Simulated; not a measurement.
A computed series for BeSe: response to strain

Take BeSe in the zinc blende structure (space group F-43m, No. 216; a = 5.178 Å) as the base. Axes: x, y, z lie along the cube axes.

Strains are applied to the cell and any free atomic positions relax.

Method: PBE, no SOC, earlier PAW set.

Candidates:
(a) isotropic strain +5.35 %
(b) strain tensor (xx, yy, zz, yz, xz, xy) = (−0.79, −0.58, +1.14, −1.01, +0.50, +0.74) %
(c) isotropic strain +0.61 %

Notes on the quantities. energy relative to the base: free energy F.

Order them by energy relative to the base, highest first.

(a) isotropic strain +5.35 % (+90 meV/atom), (b) strain tensor (xx, yy, zz, yz, xz, xy) = (−0.79, −0.58, +1.14, −1.01, +0.50, +0.74) % (+3.6 meV/atom), (c) isotropic strain +0.61 % (+1.3 meV/atom)

No phonon test of stability was made.
